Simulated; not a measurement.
HfSi2 (model structure, started from the MoSi2 type, I4/mmm, No. 139, 3 atoms in the cell): properties by level of theory

| level (code) | lattice constant a (Å) | c axis length (Å) | enthalpy of formation (eV/atom) |
|---|---|---|---|
| PBE | 3.275 | ? | ? |
| PBEsol | 3.242 | 8.967 | -0.431 |
| PBE-D3(BJ) | 3.229 | ? | ? |

Problem. What belongs in the gaps?

Solution. 
- PBE, c axis length (Å): 9.048
- PBE, enthalpy of formation (eV/atom): -0.326
- PBE-D3(BJ), c axis length (Å): 8.979
- PBE-D3(BJ), enthalpy of formation (eV/atom): -0.438

The program's density-functional and Hartree–Fock values are scalar-relativistic unless marked +SOC, with PAW data made under PBE.

The computed numbers hold no vibrational or temperature effects.

A model structure was made by putting elements into a prototype or built by hand; it is no filed structure, need not be a known phase, and can be a saddle point held by its symmetry.
